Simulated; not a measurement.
## A computed series for LiF: response to strain

Base system: LiF in the rock salt structure (space group Fm-3m, No. 225; a = 4.0680 Å). Axes: x, y, z lie along the cube axes.

Strains are applied to the cell and any free atomic positions relax; under biaxial strain the out-of-plane vector relaxes too.

Computed with PBE, PAW, 420 eV (no spin-orbit coupling).

Notes on the quantities. in-plane stress: mean in-plane stress (compression positive); energy relative to the base: free energy F.

| change | in-plane stress | energy relative to the base | electron mass |
|---|---|---|---|
| base | – | 0 meV/atom | 0.86 mₑ (at Γ) |
| biaxial strain −2.08 %, plane normal [111], relaxed out of plane | +3.8 GPa | +4.0 meV/atom | 0.88 mₑ (at Γ) |
| biaxial strain −1.67 %, plane normal [111], relaxed out of plane | +3.0 GPa | +2.5 meV/atom | 0.88 mₑ (at Γ) |
| biaxial strain −0.83 %, plane normal [111], relaxed out of plane | +1.4 GPa | +0.6 meV/atom | 0.87 mₑ (at Γ) |
| biaxial strain −0.42 %, plane normal [111], relaxed out of plane | +0.7 GPa | +0.2 meV/atom | 0.87 mₑ (at Γ) |
| biaxial strain +0.42 %, plane normal [111], relaxed out of plane | (withheld) | +0.1 meV/atom | 0.86 mₑ (at Γ) |
| biaxial strain +1.25 %, plane normal [111], relaxed out of plane | -2.0 GPa | +1.3 meV/atom | 0.85 mₑ (at Γ) |
| biaxial strain +1.67 %, plane normal [111], relaxed out of plane | -2.6 GPa | +2.3 meV/atom | 0.85 mₑ (at Γ) |
| biaxial strain +2.08 %, plane normal [111], relaxed out of plane | -3.1 GPa | (withheld) | 0.85 mₑ (at Γ) |
| biaxial strain +2.50 %, plane normal [111], relaxed out of plane | -3.7 GPa | +5.1 meV/atom | 0.84 mₑ (at Γ) |

Question: Fill in the withheld entries from the trend.

Answer: 
- biaxial strain +0.42 %, plane normal [111], relaxed out of plane, in-plane stress: -0.7 GPa
- biaxial strain +2.08 %, plane normal [111], relaxed out of plane, energy relative to the base: +3.6 meV/atom

The levels and masses belong to the bands next to the band gap. Masses are band curvatures over ±0.01 Å⁻¹ around the edge. Whether these cells are dynamically stable was not tested.
